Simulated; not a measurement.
This concerns the energy of one form of C over another. The value is E(A) − E(B), in meV per atom.

A: C (P6₂22), 3 atoms in the cell; this is a structure built by hand that this text hasn't matched to a measured one, k-point mesh 18×18×12 on the run's own vectors.
```
C
1.0
    2.59379     0.00000     0.00000
   -1.29690     2.24629     0.00000
    0.00000     0.00000     2.78750
C
3
Direct
  0.50000   0.00000   0.00000
  0.00000   0.50000   0.66667
  0.50000   0.50000   0.33333
```

B: C (graphite, P6₃/mmc), 4 atoms in the cell, k-point mesh 18×18×6 on the run's own vectors.
```
CELL_PARAMETERS angstrom
      2.46501     0.00000     0.00000
     -1.23251     2.13476     0.00000
      0.00000     0.00000     6.74110
ATOMIC_POSITIONS crystal
  C  0.00000 0.00000 0.25000
  C  0.00000 0.00000 0.75000
  C  0.33333 0.66667 0.25000
  C  0.66667 0.33333 0.75000
```

Computed with an electronic-structure code (plane waves, PAW), its PAW set soft_1, cutoff 420 eV, 500 eV for r2SCAN. The structures are at rest with PBE+D3(BJ); other levels are single points on them. Neutral cells; Fermi-Dirac smearing of at most 0.05 eV in the solids, energies taken to zero width. The lattices are those relaxed with PBE+D3(BJ), so at other levels the solids can be strained, which adds to the spread. A dispersion term (D3(BJ), or D4 for r2SCAN) was computed beside these levels and is taken off wherever the name lacks it. Static lattices, no vibrational contributions. No phonons were computed, so the higher form may be unstable once its symmetry is let go.

Task: Give the value at the level PBE+D3(BJ).

Result: 1196 meV/atom for A less B, so C (graphite, P6₃/mmc) (B) lies lower.

Task: What do the other levels give, and how wide is the spread?

Result: 
```json
[
 {"Method": "PBE", "value (meV/atom)": "1240", "less PBE+D3(BJ)": "44"},
 {"Method": "r2SCAN+D4", "value (meV/atom)": "1277", "less PBE+D3(BJ)": "81"}
]
```

The levels shown span 81 meV/atom, from PBE+D3(BJ) (1196) to r2SCAN+D4 (1277).

The program is a first-principles code.
